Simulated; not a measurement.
# ZnO-ML (1×1) on WS2 (1×1), started at antiparallel, shifted by (1/3,2/3) (WS2 trigonal-prismatic (1H); facing O atop S, held by symmetry; ZnO-ML a predicted or substrate-bound sheet, here free; layers strained to one cell)

Values marked by level come from PBE+D3(BJ) (plane waves to 420 eV, PAW); PBE+D3(BJ) with spin-orbit coupling (plane waves to 420 eV, PAW); HSE06 (plane waves to 420 eV, PAW). Geometries and values that name no level are of the first. Values not marked SOC have no spin–orbit coupling. Its k-point mesh 12×12×1, Fermi–Dirac width 0.01 eV. HSE06 ran on meshes of its own (9×9×1); its edges and gaps are taken over the mesh and over extra points off it, mostly where PBE has its edges. A dipole correction is on.

- gap between facing atomic planes = 3.32 Å
- step of the vacuum level across the stack (top less bottom) = +0.14 eV
- in-plane strain of ZnO-ML against the same sheet relaxed alone = -3.4 %
- interaction energy of the frozen layers = -21.1 meV/Å²
- interaction energy without the D3 term at this geometry = +3.8 meV/Å²
- PBE gap over the mesh and listed points off it = 0.99 eV, indirect (lowest direct gap 1.92 eV)
- valence and conduction edges under the vacuum level of the lower face = 4.77 and 3.78 eV
- HSE06 gap at the same geometry = 1.98 eV
- PBE+SOC gap at the same geometry = 0.88 eV
- valence and conduction offsets, upper less lower, from the shift of the potential inside the sheets = +0.92 and +0.62 eV
- pair of offsets from the separate layers' vacuum levels = +1.12 and +0.82 eV
- alignment = type II (staggered)

```xyz
5
Lattice="3.1594 0.0000 0.0000 -1.5797 2.7361 0.0000 0.0000 0.0000 24.4900" Properties=species:S:1:pos:R:3 pbc="T T T"
S      1.5797     0.9120     8.9946
W      0.0000     1.8241    10.5703
S      1.5797     0.9120    12.1450
Zn     0.0000     0.0000    15.4643
O      1.5797     0.9120    15.5158
```
